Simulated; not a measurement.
We look at the formation energy of AlOF (P1) from the elements. Reaction: Al (fcc) + 1/2 F2 (gas) + 1/2 O2 (gas) → AlOF (P1). The sign is products less reactants. The value is per atom of the solid.

AlOF (P1), 9 atoms in the cell; this is a structure built by hand that this text hasn't matched to a measured one, k-point mesh 8×8×6 on the run's own vectors.
```yaml
crystal:
  lattice:
    - [5.20881, 0.01028, -0.04477]
    - [2.60941, 4.82932, 0.03353]
    - [-0.04577, 0.07662, 5.75607]
  atoms:
    - { symbol: Al, position: [0.01732, 0.46989, 0.20948] }
    - { symbol: Al, position: [0.46180, 0.51983, 0.80823] }
    - { symbol: Al, position: [0.53973, 0.99888, 0.47748] }
    - { symbol: O, position: [0.28506, 0.14022, 0.25255] }
    - { symbol: F, position: [0.15735, 0.61288, 0.98466] }
    - { symbol: O, position: [0.56663, 0.24177, 0.64716] }
    - { symbol: F, position: [0.73241, 0.47288, 0.01989] }
    - { symbol: F, position: [0.38128, 0.83830, 0.68344] }
    - { symbol: O, position: [0.85841, 0.70533, 0.41711] }
```

Al (fcc, Fm-3m), 1 atom in the cell, k-point mesh 26×26×26 on the run's own vectors. Conventional cell: a = b = c = 4.0416 Å, α = β = γ = 90.00°.

An isolated F2 molecule (singlet) in a box of 11 × 11 × 13 Å.

An isolated O2 molecule (triplet) in a box of 11 × 11 × 13 Å.

Computed with an electronic-structure code (plane waves, PAW), the program's default PAW set, cutoff 420 eV. The structures are at rest with PBE; other levels are single points on them. HSE06 runs on coarser k-point meshes, mended by the PBE difference between the two meshes. Some cells are metallic or hold partly filled levels, where a hybrid on a coarse mesh is less sure. Neutral cells; Fermi-Dirac smearing of at most 0.10 eV in the solids, energies taken to zero width. The lattices are those relaxed with PBE, so at other levels the solids can be strained, which adds to the spread. A dispersion term (D3(BJ), or D4 for r2SCAN) was computed beside these levels and is taken off wherever the name lacks it. No zero-point or thermal terms. No structure search was made; lower ones may exist.

### Question
Estimate the value that PBE returns for this input.

### Answer
-2.98 eV/atom, for Al (fcc) + 1/2 F2 (gas) + 1/2 O2 (gas) → AlOF (P1).

### Question
What do the other levels give, and how wide is the spread?

### Answer
```tsv
Level	value (eV/atom)	less PBE
HSE06	-3.14	-0.16
```

The levels shown span 0.16 eV/atom, from HSE06 (-3.14) to PBE (-2.98).

The program is a quantum-chemistry and plane-wave code.
